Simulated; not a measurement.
Start of a relaxation of (Ti,Al)(N,C) alloy cell Al2Ti2C3N (rock salt start), prepared with a machine-learned potential:

```xyz
32
Lattice="4.2943 -4.2916 -4.2932 4.2948 4.2922 4.2931 4.2942 -4.2914 4.2929" Properties=species:S:1:pos:R:3 pbc="T T T"
Al     6.4584    -6.4305     0.0210
Al     4.2811    -2.1279    -2.1077
Ti     4.3203    -4.3159    -0.0342
Ti     6.4744    -2.1724     0.0314
Al     6.3988    -4.3309     2.1570
Al     8.6046    -2.1624     2.1540
Ti     2.1278    -2.1542     0.0785
Ti     4.3000     0.0096    -0.0581
Al     4.2731    -2.1557     2.1170
Ti     6.4184    -0.0099     2.1533
Ti     6.4021    -2.1445     4.2510
Ti    -0.0082     0.0339     0.0479
Al     2.1603     0.0502     2.1410
Ti     4.3035     2.1175     2.1470
Al     4.2881    -0.0127     4.3044
Al     6.4848    -0.0482     6.4388
C      8.5876    -4.3235     2.1608
C      6.4461    -0.0097    -0.0104
C      6.4198    -2.1429     2.1370
C      4.2905    -4.2512    -2.1402
C      8.5889    -2.1351     4.3081
C      6.4233    -4.2752     0.0039
C      4.2983     0.0241     2.1341
N      2.1258    -2.1143    -2.1654
C      6.4623     0.0092     4.2990
N      4.2917    -2.1448    -0.0296
N      4.2952    -4.2799     2.1278
N      2.1655     2.1651     2.1565
C      4.2974     2.1576     4.2783
C      2.1470    -0.0033    -0.0130
C      2.1684    -2.1534     2.1208
C      4.3044    -2.1574     4.3040
```

Computed with PBE (plane waves to 420 eV, PAW). Scalar-relativistic, without spin–orbit coupling; the runs are not spin-polarised. Its k-point mesh 5×5×5, Fermi–Dirac width 0.05 eV.

Held fixed: nothing of the cell; free forces relaxed under 0.03 eV/Å.

### Question
What does it relax into, and how much energy is released?

### Answer
The energy falls by 0.116 eV, and the end has space group P1.

```xyz
32
Lattice="4.2807 -4.2751 -4.2978 4.2617 4.2634 4.2905 4.2734 -4.2809 4.2963" Properties=species:S:1:pos:R:3 pbc="T T T"
Al     6.4317    -6.4063    -0.0267
Al     4.2696    -2.1247    -2.1474
Ti     4.2946    -4.2858    -0.0136
Ti     6.4069    -2.1612     0.0259
Al     6.4075    -4.3059     2.1393
Al     8.5456    -2.1633     2.1406
Ti     2.1424    -2.1394     0.1034
Ti     4.2702    -0.0105    -0.0512
Al     4.2708    -2.1493     2.1443
Ti     6.3964     0.0096     2.1454
Ti     6.3846    -2.1487     4.2629
Ti    -0.0002     0.0196     0.0261
Al     2.1371     0.0189     2.1494
Ti     4.2744     2.1143     2.1489
Al     4.2551    -0.0169     4.3134
Al     6.4103    -0.0392     6.4405
C      8.5490    -4.3122     2.1415
C      6.4210    -0.0294     0.0027
C      6.3864    -2.1461     2.1355
C      4.2728    -4.2472    -2.1421
C      8.5291    -2.1543     4.3048
C      6.4074    -4.2775    -0.0019
C      4.2716     0.0205     2.1181
N      2.1298    -2.1125    -2.1614
C      6.4285    -0.0256     4.2827
N      4.2678    -2.1455    -0.0183
N      4.2676    -4.2782     2.1282
N      2.1288     2.1514     2.1611
C      4.2632     2.1446     4.2756
C      2.1322    -0.0066    -0.0097
C      2.1593    -2.1519     2.1514
C      4.2768    -2.1515     4.2984
```
